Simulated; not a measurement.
GaS (P6₃/mmc, No. 194, 8 atoms in the cell; start mp-556742), treated with HSE06 (plane waves, PAW).

Input:

Input:
```yaml
crystal:
  lattice:
    - [3.5683303217, 0.0, 0.0]
    - [-1.7841651609, 3.0902647077, 0.0]
    - [0.0, 0.0, 16.1271312261]
  atoms:
    - { symbol: Ga, position: [0.0, 0.0, 0.1744458218] }
    - { symbol: Ga, position: [0.0, 0.0, 0.8255541782] }
    - { symbol: Ga, position: [0.0, 0.0, 0.6744458218] }
    - { symbol: Ga, position: [0.0, 0.0, 0.3255541782] }
    - { symbol: S, position: [0.6666666667, 0.3333333333, 0.1070733204] }
    - { symbol: S, position: [0.3333333333, 0.6666666667, 0.8929266796] }
    - { symbol: S, position: [0.3333333333, 0.6666666667, 0.6070733204] }
    - { symbol: S, position: [0.6666666667, 0.3333333333, 0.3929266796] }
kpoints:
  mp_grid: { grid: [12, 12, 2] }
hamiltonian:
  xc: hse06
  pseudopotentials: { kind: paw }
  dispersion: none
scf:
  occupations: { method: gaussian, width: 0.02 }
output:
  forces: true
  stress: true
  eigenvalues: true
basis:
  ecutwfc: 500
  ecutrho_ratio: 4
  xc_grid: 2
magnetization:
  spin_polarized: false
```

Excerpt of the program's output:

```
WARN output.stress: scf.convergence.dr2_threshold = 1e-7 eV (the SCF's general default) is looser than the 8e-10 eV advised for a printed stress (1e-10 eV for …
WARN output.stress: scf.exx.energy_threshold = 1e-6 eV is looser than the 8e-8 eV advised for a stress under a hybrid functional (1e-8 eV for each atom of the …
Crystal: 8 atoms, lattice volume = 177.835 Å³
Basis set: ecut = 500 eV, 4559 PW (Γ), exchange–correlation on 54×54×240 points (8 copies of the dense FFT grid, shifted against one another)
Bands: 46, of which v1, the nominal top of the filled ones, is band 38 counted from 1 (37 counted from 0)
Symmetry: 24 space group operations
Space group: P63/mmc (ITA 194), of the structure as read, at distance tolerance 5.6e-5 Å
k-points: 38 of 288
SCF iter   1: F=—  HF=-18745.507918 eV  |F-HF|=—  |Δ(HF+E_count)|=         —  Δρ=1.68e-3  dr2=5.40e-3
SCF iter   2: F=—  HF=-18745.507517 eV  |F-HF|=—  |Δ(HF+E_count)|=   4.01e-4  Δρ=6.78e-4  dr2=9.57e-4
  ...
Crystal: 8 atoms, lattice volume = 177.835 Å³
Initial density: handed on by an earlier stage of this run
Crystal: 8 atoms, lattice volume = 177.835 Å³
SCF iter   5: F=—  HF=-18749.923322 eV  |F-HF|=—  |Δ(HF+E_count)|=   4.56e-8  Δρ=1.35e-6  dr2=1.11e-8
SCF iter   6: F=-18749.923322 eV  HF=-18749.923322 eV  |F-HF|=5.82e-11  |Δ(HF+E_count)|=   2.53e-9  Δρ=2.12e-7  dr2=7.12e-10
SCF 3 converged in 6 iterations: F = -18749.923322 eV  dr2 = 7.12e-10
Free energy (F): -18749.923322 eV
Internal energy: -18749.923322 eV  (E = F + TS)
E sigma→0 (E₀):  -18749.923322 eV
Fermi energy:    6.564676 eV
--- Stress (GPa, compression-positive) ---
        1.135710      -0.000000       0.000000
        0.000000       1.135710       0.000000
        0.000000       0.000000       0.886063
  P = ⅓ Tr σ = 1.0525 GPa (10.525 kbar)
```

The PAW data were made under PBE.

Note: cell and atoms aren't relaxed at this level (pressure 1.1 GPa). Note: the cell has widely spaced layers and the level no dispersion term, so their spacing and the moduli can rest on weak binding.

Cost on a shared machine: about 21 core-minutes (a rough figure).

A start named mp-… is a Materials Project structure, which need not be a measured phase.

The program is a code for electronic structure.
